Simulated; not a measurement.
**O on the 1x1 (110) surface of zinc-blende GaAs (cut with top plane As + Ga), one in a 2x1 cell, started at the site 'hollow As-As-Ga-Ga'**

The numbers are results of PBE (plane waves to 420 eV, PAW), not measurements.

Set-up: 21 atoms, 8.6 Å thick at the start under the adsorbate (thin: gaps and levels are the slab's own); mesh 3x4x1; 0.01 eV smearing; dipole correction on; 8 atoms held, the rest relaxed; symmetry of the start imposed; spin-polarised, ending with about 0.7 μB a cell, a value that depends on the mesh; orders that need a larger cell were not tried, no spin-orbit, no U, no dispersion correction. The slab shows no gap over 0.04 eV on its mesh. At the end it is bonded to 2 Ga. In PBE this state lies 0.48 eV over the lowest of the starts that converged ('bridge As-Ga (span 5.0 Å)').

```
Item                                                                                                                                              Value
--------------------------------------------------------------------------------------  ---------------------------------------------------------------
adsorption energy against ½ O2(g)                                                                                                             -0.069 eV
work function of the top face                                                                                                                   5.17 eV
change of the step from the bottom to the top vacuum level, against the clean slab                                                              0.26 eV
energy released by relaxation                                                                                                                   2.15 eV
height of the binding atom over the mean of the host atoms within 0.3 Å of the top one                                                          0.374 Å
nearest host atoms of the binding atom                                                                         Ga at 1.92 Å, Ga at 1.92 Å, As at 2.80 Å
largest move of a host atom                                                                                                                      0.65 Å
note                                                                                    in the relaxation the adsorbate left its starting site by 0.6 Å
cost                                                                                                                     around 50 core-minutes (rough)
```

A negative adsorption energy means that the adsorbate is more stable on the surface than in its reference.
